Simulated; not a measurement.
Reference: GaP (F-43m), PBEsol with spin-orbit coupling, rigid bands (plane waves, PAW); axes and stresses refer to this cell.

```
CELL_PARAMETERS angstrom
      0.00000     2.71922     2.71922
      2.71922     0.00000     2.71922
      2.71922     2.71922     0.00000
ATOMIC_POSITIONS crystal
  Ga 0.00000 0.00000 0.00000
  P  0.25000 0.25000 0.25000
```

The electron conductivity mass is 0.35 mₑ, the Seebeck coefficient, n-type 1e19 cm⁻³ comes out as -332 μV/K and the Seebeck coefficient, p-type 1e19 cm⁻³ comes out as 318 μV/K.

Change: uniaxial stress along [110] of -1 GPa (compression positive). What happens to electron conductivity mass, Seebeck coefficient, n-type 1e19 cm⁻³, Seebeck coefficient, p-type 1e19 cm⁻³?

electron conductivity mass moves little, to 0.35 mₑ; Seebeck coefficient, n-type 1e19 cm⁻³ shrinks in size to -310 μV/K; Seebeck coefficient, p-type 1e19 cm⁻³ decreases to 308 μV/K.

Masses are for dilute carriers at 300 K, harmonic means over directions unless an axis is named. Seebeck coefficients are for the stated density at 300 K, with one relaxation time for all states and whether or not that doping can be reached. Stresses and pressures are the targets of the relaxation.  The structure type is held under load, also where the real crystal would transform.
